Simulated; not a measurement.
# Effective masses and thermopower of SiC under load (space group Imm2)

Input:

```yaml
crystal:
  lattice:
    - [0.00422, 2.18311, 2.17522]
    - [2.18311, 0.00422, 2.17522]
    - [2.18733, 2.18733, 0.00000]
  atoms:
    - { symbol: Si, position: [0.24983, 0.24983, 0.25017] }
    - { symbol: C, position: [0.00017, 0.00017, 0.99983] }
```

All values below come from r2SCAN with spin-orbit coupling, rigid bands (plane waves, PAW). Condition of this run: uniaxial stress along [110] of -2 GPa (compression positive) (the target of the relaxation). Geometry: cell and atoms relaxed with r2SCAN, then loaded as said.

The band gap comes out as 1.67 eV. The electron conductivity mass (300 K, dilute) is 0.26 (x), 0.26 (y), 0.40 (z) mₑ and the hole conductivity mass (300 K, dilute), from the diagonal of the conductivity tensor, is 0.67 mₑ for x, y and z. Holes are not isotropic, though: the tensor has a sizeable negative xy term, so they are heavier along [110] than along [1-10]. The effective density of states N_c (300 K) comes out as 7.4e18 cm⁻³ and the effective density of states N_v (300 K) comes out as 8.2e19 cm⁻³. The density-of-states mass, electrons is 0.44 mₑ and the density-of-states mass, holes is 2.2 mₑ. The Seebeck coefficient, n-type 1e19 cm⁻³, 300 K is -240 μV/K and the best n-type power factor at 300 K for τ = 10 fs (best axis; densities from 1e16 to 1e21 cm⁻³ tried, whether or not they can be reached) is 7.4 μW/(cm·K²) at 1e20 cm⁻³. The Seebeck coefficient, p-type 1e19 cm⁻³, 300 K is 432 μV/K and the best p-type power factor at 300 K for τ = 10 fs (best axis; densities from 1e16 to 1e21 cm⁻³ tried, whether or not they can be reached) is 30 μW/(cm·K²) at 3e20 cm⁻³.

Rigid bands; masses and Seebeck coefficients take one relaxation time τ for all states and one kind of carrier; polarons and phonon drag are left out.
